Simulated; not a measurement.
**Defect calculation: H on the Se site in monolayer 1H WSe2**

These are PBE, PAW (plane waves to 420 eV) values and carry that method's errors. Cell and caveats: 48-site cell; 3×3×1 Γ-centred k-points; start: the Se site; no spin–orbit coupling; not converged in cell size.

Neighbours after relaxation, in Å: of the H atom: W 2.03, W 2.03, W 2.07, Se 2.66.

| charge | moment (μB) | point group | largest move off a lattice site (Å) |
|---|---|---|---|
| 0 | 1.0 | Cs | 0.87 |

Point groups are those of the whole cell at tolerances of 0.03 and 0.1 Å ("near" where only the looser one holds); none is given for unsettled states.

All states together cost around 5 core-hours (rough).
